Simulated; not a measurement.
The starting structures come from a database of crystals and need not be the phases stable at ambient conditions.

 Where the default PAW files enter, the runs use the earlier of the program's two default sets.

By PBEsol, the system below comes out a metal.

Crystal: InBi (P4/nmm, a slightly distorted CuAu-like (L1₀) arrangement, not the layered PbO-type ambient phase of the same space group, 4 atoms a cell, 30.5 Å³ an atom, -3 GPa at this level); planes in its conventional cell.

The numbers are results of PBEsol (plane waves, PAW), not measurements.

G/A = (e²/h) × open channels of both spins per area, as a mean over 0.1 eV about the Fermi level, without spin-orbit coupling, for the cells as given.

```json
[
 {"plane": "(110)", "area (Å²)": "35.6", "G/A (10¹⁵ S/m²)": "0.71"},
 {"plane": "(100)", "area (Å²)": "25.1", "G/A (10¹⁵ S/m²)": "[?]"},
 {"plane": "(001)", "area (Å²)": "23.6", "G/A (10¹⁵ S/m²)": "[?]"},
 {"plane": "(111)", "area (Å²)": "42.7", "G/A (10¹⁵ S/m²)": "[?]"}
]
```

Problem. Some entries are withheld; supply them.

Solution. 
- (100), G/A (10¹⁵ S/m²): 0.79
- (001), G/A (10¹⁵ S/m²): 0.60
- (111), G/A (10¹⁵ S/m²): 0.73
